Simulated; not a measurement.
# GeSe under a change: Ge → Sn

Base system: GeSe in the GeS type structure (space group Pnma, No. 62; a = 10.965 Å, b = 3.796 Å, c = 4.548 Å; layered, stacked along the Cartesian x axis).

Now apply this change: every Ge is replaced by Sn; the structure is relaxed again.

Computed with DFT with r2SCAN+rVV10, PAW potentials and a 500 eV plane-wave cutoff, without spin-orbit coupling, earlier PAW set. Γ-centred 3×8×7 mesh, Fermi–Dirac width 0.05 eV, for the changed cell.

The volume per atom goes up by 3.53 Å³, from 23.66 Å³ to 27.19 Å³ and the density rises by 0.72 g/cm³ (5.32 g/cm³ → 6.04 g/cm³). The space group is still Pnma (No. 62) and the band gap falls by 0.143 eV, from 1.03 eV to 0.88 eV. The gap character becomes indirect, k = (0, 0, 0.429) in the run's primitive reciprocal basis → Y–Γ (33 % along) (base: direct at Γ) and the smallest direct gap increases by 0.15 eV, from 1.03 eV to 1.18 eV. The width of the top valence band drops by 0.17 eV, from 1.71 eV to 1.54 eV and the electron mass (principal values) amounts to 0.16, 0.18, 1.2 mₑ (off the special points).

Cost of the whole job for the changed cell (relaxation, final SCF and bands): very roughly 20 core-minutes.

Masses are band curvatures over ±0.01 Å⁻¹ around the edge. Stability against distortions was not tested.
